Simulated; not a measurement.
H interstitial started on C in 4H silicon carbide

The numbers are results of PBE, PAW (plane waves to 420 eV), not measurements. The supercell holds 96 host sites (3×2×1 repeats of an orthorhombic 16-atom cell), with a 2×2×2 shifted k-point sampling for the final energies. Site at the start: bound to C(h), open side. Energies of charged states are corrected for periodic images (point charge plus alignment at distant sites). Dielectric constants: PBE linear response of the host. Host gap at this level: 2.23 eV. A cell of this size leaves errors of a few tenths of an eV. PBE underestimates the host's gap, which shifts levels and can delocalise carriers. Spin–orbit coupling is left out. Each state is the lowest found from its start.

Formation energies E_f are given with the Fermi level at the valence-band maximum. Chemical conditions: C-rich (Δμ(H) = -0.32 eV, bounded by CH4 molecule; only phases computed here count, gases as isolated molecules at 0 K); Si-rich (Δμ(H) = -0.22 eV, bounded by CH4 molecule; only phases computed here count, gases as isolated molecules at 0 K). Reference phases: H: H2 molecule in a box.

The name describes the start; the neighbours show where the added atom ended.

| charge | moment (μB) | largest move off a lattice site (Å) | neighbours of the added atom at the end (Å) | image correction with alignment (eV) | E_f, C-rich (eV) | E_f, Si-rich (eV) |
|---|---|---|---|---|---|---|
| +1 | not spin-polarised | 0.14 | C 1.12, Si 1.87, Si 1.92, C 2.15, Si 2.15, C 2.20, C 2.43 | 0.20 | 1.44 | 1.34 |
| 0* | fractional | 0.16 | C 1.13, Si 1.84, Si 1.85, C 2.16, C 2.17, Si 2.29 | – | – | – |
| −1 | not spin-polarised | 0.78 | C 1.09, Si 1.84, Si 2.37, Si 2.37, Si 2.38 | 0.13 | 5.40 | 5.29 |

* At this level the carrier isn't localised at the defect: at charge 0 electrons occupy the conduction band. Such a state is shallow or no state of the defect, and this cell gives it no level.

Starting moments that weren't kept: charge 0 began with 1 μB and ended with 0.3.

Not the lowest form: the same atoms on another site or from another start ended lower, by 1.58 eV at charge −1. The formation energies above are those of this configuration alone.

Flagged in the runs: a host whose relaxation on this sampling wasn't shown to rest.
